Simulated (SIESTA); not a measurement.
A self-consistent single point of a (100) slab of TiC (cut from a parent of space group no. 225; 8 atoms in the cell) with SIESTA

Level of theory: SIESTA with GGA PBE, numerical atomic orbitals TZP, PseudoDojo PBE standard norm-conserving potentials (rewritten from UPF to PSML).

Input as run:

```
# files in the folder: C.psml Ti.psml (PseudoDojo PBE standard)
SystemName  TiC
SystemLabel TiC

NumberOfAtoms                8
NumberOfSpecies              2
%block ChemicalSpeciesLabel
  1 6 C
  2 22 Ti
%endblock ChemicalSpeciesLabel
LatticeConstant              1.0 Ang
%block LatticeVectors
     3.052587000    0.000000000    0.000000000
    -3.052587000    3.052587000    0.000000000
     0.000000000    0.000000000   20.475498000
%endblock LatticeVectors
AtomicCoordinatesFormat      Bohr
%block AtomicCoordinatesAndAtomicSpecies
     0.000000000    0.000000000   13.228081837  1
    -2.884276701    2.884276701   17.307068005  1
     0.000000000    0.000000000   21.386015480  1
    -2.884276701    2.884276701   25.465001648  1
     0.000000000    0.000000000   17.307068005  2
    -2.884276701    2.884276701   13.228081837  2
     0.000000000    0.000000000   25.465001648  2
    -2.884276701    2.884276701   21.386015480  2
%endblock AtomicCoordinatesAndAtomicSpecies

XC.functional                GGA
XC.authors                   PBE
PAO.BasisSize                TZP
PAO.EnergyShift              0.005 Ry
MeshCutoff                   300 Ry
%block kgrid.MonkhorstPack
    7   0   0  0.0
    0   7   0  0.0
    0   0   1  0.0
%endblock kgrid.MonkhorstPack
OccupationFunction           FD
ElectronicTemperature        0.1 eV

MaxSCFIterations             150
SCF.Mixer.Method             Pulay
SCF.Mixer.Weight             0.25
SCF.Mixer.History            8
SCF.DM.Tolerance             1.0E-05
Diag.ParallelOverK           true
WriteForces                  true
```

Log, with long lists cut:

```
reinit: Reading from file input.fdf

reinit: System Name: TiC
reinit: System Label: TiC

coor:   Atomic-coordinates input format  =     Cartesian coordinates
coor:                                            (in Bohr units)

siesta: Atomic coordinates (Bohr) and species
siesta:      0.00000   0.00000  13.22808  1        1
siesta:     -2.88428   2.88428  17.30707  1        2
siesta:      0.00000   0.00000  21.38602  1        3
siesta:     -2.88428   2.88428  25.46500  1        4
siesta:      0.00000   0.00000  17.30707  2        5
siesta:     -2.88428   2.88428  13.22808  2        6
siesta:      0.00000   0.00000  25.46500  2        7
siesta:     -2.88428   2.88428  21.38602  2        8

siesta: System type = slab

initatomlists: Number of atoms, orbitals, and projectors:      8   168   104

siesta: ******************** Simulation parameters ****************************
redata: Spin configuration                          = none
redata: Time-Reversal Symmetry                      = T
redata: Number of Atomic Species                    =        2
redata: Mesh Cutoff                                 =   300.0000 Ry
redata: Net charge of the system                    =     0.0000 |e|
redata: Min. number of SCF Iter                     =        0
redata: Max. number of SCF Iter                     =      150
redata: SCF convergence failure will abort job
redata: SCF mix quantity                            = Hamiltonian
redata: Mix DM or H after convergence               =   F
redata: Recompute H after scf cycle                 =   F
redata: Mix DM in first SCF step                    =   T
redata: No kicks to SCF
redata: DM Mixing Weight for Kicks                  =     0.5000
redata: Require Harris convergence for SCF          =   F
redata: Harris energy tolerance for SCF             =     0.000100 eV
redata: Require DM convergence for SCF              =   T
   [... lines left out ...]
diag: Parallel distribution                         =     1 x     1
diag: Used triangular part                          = Lower
diag: Absolute tolerance                            =  0.100E-15
diag: Orthogonalization factor                      =  0.100E-05
diag: Memory factor                                 =  1.0000

superc: Internal auxiliary supercell:     9 x     7 x     1  =      63
superc: Number of atoms, orbitals, and projectors:    504  10584   6552

                        Single-point calculation

superc: Internal auxiliary supercell:     9 x     7 x     1  =      63
superc: Number of atoms, orbitals, and projectors:    504  10584   6552

outcell: Unit cell vectors (Ang):
        3.052587    0.000000    0.000000
       -3.052587    3.052587    0.000000
        0.000000    0.000000   20.475498

outcell: Cell vector modules (Ang)   :    3.052587    4.317010   20.475498
outcell: Cell angles (23,13,12) (deg):     90.0000     90.0000    135.0000
outcell: Cell volume (Ang**3)        :    190.7966
new_DM -- step:     1
Initializing Density Matrix...

Attempting to read DM from file... Failed...
DM filled with atomic data:

InitMesh: MESH = 32 x 40 x 250 = 320000
InitMesh: Mesh cutoff (required, used) =   300.000   322.697 Ry

stepf: Fermi-Dirac step function
        iscf     Eharris(eV)        E_KS(eV)     FreeEng(eV)     dDmax    Ef(eV) dHmax(eV)
   scf:    1    -6958.715386    -7081.623358    -7081.631769  1.826316 -7.420678 17.642909
   scf:    2    -7103.805748    -7113.961224    -7114.012296  0.340211 -6.009111 11.204243
   scf:    3    -7100.265676    -7115.029819    -7115.090193  0.156726 -6.320705 12.133162
   scf:    4    -7120.312394    -7118.657432    -7118.706256  0.085120 -5.997118  3.239164
   scf:    5    -7118.952480    -7118.976138    -7119.027786  0.053199 -5.739031  0.374919
   scf:    6    -7118.993394    -7118.989422    -7119.040343  0.022521 -5.644683  0.171760
   [... 7 lines left out ...]
   scf:   14    -7118.990876    -7118.990874    -7119.041802  0.000075 -5.594691  0.000156
   scf:   15    -7118.990875    -7118.990875    -7119.041802  0.000048 -5.594668  0.000040
   scf:   16    -7118.990875    -7118.990875    -7119.041802  0.000017 -5.594666  0.000020
   scf:   17    -7118.990875    -7118.990875    -7119.041802  0.000010 -5.594666  0.000019
   scf:   18    -7118.990875    -7118.990875    -7119.041802  0.000007 -5.594673  0.000008
SCF Convergence by DM+H criterion
max |DM_out - DM_in|         :     0.0000069428
max |H_out - H_in|      (eV) :     0.0000076481
SCF cycle converged after 18 iterations

Using DM_out to compute the final energy and forces

siesta: E_KS(eV) =            -7118.9909

siesta: E_KS - E_eggbox =     -7118.9909

siesta: Atomic forces (eV/Ang):
     1   -0.000000   -0.000000   -1.036247
     2   -0.000000   -0.000000   -0.490331
     3   -0.000000   -0.000000    0.490326
     4    0.000000    0.000000    1.036248
     5   -0.000000    0.000000    0.191420
     6   -0.000000    0.000000    1.384759
     7   -0.000000    0.000000   -1.384759
     8    0.000000    0.000000   -0.191416
   Tot   -0.000000    0.000000   -0.000000
   Max    1.384759
   Res    0.521890    sqrt( Sum f_i^2 / 3N )
   Max    1.384759    constrained

Stress tensor Voigt[x,y,z,yz,xz,xy] (kbar):       29.52       29.49       13.56       -0.00        0.00       -0.22
(Free)E + p*V (eV/cell)    -7121.9225
Target enthalpy (eV/cell)    -7119.0418

siesta: Program's energy decomposition (eV):
siesta: Ebs     =     -1732.338607
siesta: Eions   =     10764.243165
siesta: Ena     =      1741.314144
siesta: Ekin    =      2970.274373
siesta: Enl     =        54.413944
siesta: Eso     =         0.000000
siesta: Edftu   =         0.000000
siesta: DEna    =        55.926138
siesta: DUscf   =         4.165363
siesta: DUext   =         0.000000
siesta: Ex      =     -1094.390883
siesta: Ec      =       -86.450790
siesta: Exc     =     -1180.841672
siesta: Eharris =     -7118.990875
siesta: Etot    =     -7118.990875
siesta: FreeEng =     -7119.041802

siesta: Atomic forces (eV/Ang):
siesta:      1   -0.000000   -0.000000   -1.036247
siesta:      2   -0.000000   -0.000000   -0.490331
siesta:      3   -0.000000   -0.000000    0.490326
siesta:      4    0.000000    0.000000    1.036248
siesta:      5   -0.000000    0.000000    0.191420
siesta:      6   -0.000000    0.000000    1.384759
siesta:      7   -0.000000    0.000000   -1.384759
siesta:      8    0.000000    0.000000   -0.191416
siesta: ----------------------------------------
siesta:    Tot   -0.000000    0.000000   -0.000000

siesta: Stress tensor (static) (eV/Ang**3):
siesta:     0.018427   -0.000136   -0.000000
siesta:    -0.000136    0.018406   -0.000000
siesta:     0.000000   -0.000000    0.008461

siesta: Cell volume =        190.796575 Ang**3

siesta: Pressure (static):
siesta:                Solid            Molecule  Units
siesta:          -0.00016444         -0.00013377  Ry/Bohr**3
siesta:          -0.01509817         -0.01228262  eV/Ang**3
siesta:         -24.18993554        -19.67892145  kBar

siesta: Electric dipole (a.u.)  =   -0.000000   -0.000000   -0.000002
siesta: Electric dipole (Debye) =   -0.000000   -0.000000   -0.000004
```

The run converged in 18 iterations.

The starting cell has typed, rounded lattice constants, without a prior relaxation at this level. The slab is cut from that crystal, and its faces are unrelaxed. Its lattice was rescaled by up to half a per cent. Spin polarisation is off. Values carry the incompleteness of an atom-centred basis. Forces in this geometry exceed 1 eV/Å.

Cost on one core of a shared machine: roughly 90 s.
